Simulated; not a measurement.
System: interstitial Rb in RbAlF4 (P4/mbm) (charge state +1). The step: a concerted move, in which Rb travels most; the atom moves 3.68 Å along (-0.50, -0.50, 0.00) of the unit cell; the moving atom starts with neighbours 4 Al at 3.28; 2 F at 2.58, 4 F at 2.66, 2 F at 2.74; Rb at 2.87 Å and ends with 2 Al at 3.28, 2 Al at 3.29; 2 F at 2.58, 4 F at 2.66, F at 2.75, F at 2.76; Rb at 2.87 Å. DFT values are from the program (plane-wave PAW, 420 eV unless said) in a cell of 96 host sites, spin-restricted, static, with no finite-size correction. The charge state is imposed; whether it is stable for some Fermi level was not computed. Sites that were not tried may lie lower. For the PBE band: the check of the saddle point's order was inconclusive, and it lies on a symmetry element of the cell, where a band can be held.

| Level | Forward barrier (eV) | Cost of the band or of the saddle's single point |
|---|---|---|
| CHGNet universal potential (has no charge state), its own band | 0.80 | - |
| PBE, the Γ point alone, band relaxed | 0.82 | very roughly 50 core-minutes |
| PBE, a 2×2×2 k-point mesh shifted by half a step, same geometries | 0.83 | very roughly 3 core-minutes |
| r2SCAN at 500 eV, the Γ point alone, same geometries | ? | roughly 50 core-seconds |

**Question.** What belongs in the gaps?

**Answer.** 
- r2SCAN at 500 eV, the Γ point alone, same geometries, Forward barrier (eV): 0.92

The program is a code for electronic structure.
